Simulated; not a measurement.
Start from an ordered model of ZnInGaO4 (space group R3m, No. 160), with Ga and Zn in separate layers; in the real crystal they share the same sites at random.

```xyz
7
Lattice="1.6553 0.9557 8.5874 -1.6553 0.9557 8.5874 0.0000 -1.9114 8.5874" Properties=species:S:1:pos:R:3 pbc="T T T"
In     0.0000     0.0000    25.6830
Ga     0.0000     0.0000     5.4847
Zn     0.0000     0.0000    20.1268
O      0.0000     0.0000     3.5168
O      0.0000     0.0000    22.6442
O      0.0000     0.0000     7.4357
O      0.0000     0.0000    18.1571
```

Cartesian axes are those of the cell as printed.

Calculations: r2SCAN, PAW, 500 eV (no SOC).

Base values:

- Band gap = 1.77 eV
- Valence-band top at Γ = 0.00, 0.00, -0.60 eV

Modification: biaxial strain +1.00 %, plane normal [001], relaxed out of plane (Cartesian); in-plane lattice clamped, the cell height along [001] and the atoms free.

### Question
Predict the new energy relative to the base, band gap and valence-band top at Γ.

### Answer
The energy grows by 2.0 meV/atom; the band gap stays essentially unchanged (1.77 eV against 1.76 eV); the valence-band top at Γ (three highest levels, from the VBM) changes from 0.00, 0.00, -0.60 eV to 0.00, 0.00, -0.57 eV.

Stability against distortions was not tested.
